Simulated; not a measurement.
```yaml
crystal:
  lattice:
    - [0.00000, 2.73928, 2.60320]
    - [2.73928, 0.00000, 2.60320]
    - [2.73928, 2.73928, 0.00000]
  atoms:
    - { symbol: Zn, position: [0.00000, 0.00000, 0.00000] }
    - { symbol: S, position: [0.25000, 0.25000, 0.25000] }
```

Computed with PBE with spin-orbit coupling, rigid bands (plane waves, PAW). Condition of this run: biaxial stress in (001) of -2 GPa (compression positive) (the target of the relaxation). Geometry: cell and atoms relaxed with PBEsol, then loaded as said.

Problem. Predict the electron conductivity mass (n e² τ/σ) at 300 K, by direction if it differs.

Solution. 0.185 mₑ.

Problem. Predict the hole conductivity mass (n e² τ/σ) at 300 K, by direction if it differs.

Solution. 0.78 (x), 0.78 (y), 0.48 (z) mₑ.

Problem. And the band gap?

Solution. 2.03 eV at this level; semilocal functionals usually fall short of the measured gap.

Rigid bands, one relaxation time for all states, no polarons. Geometry: cell and atoms relaxed with PBEsol.
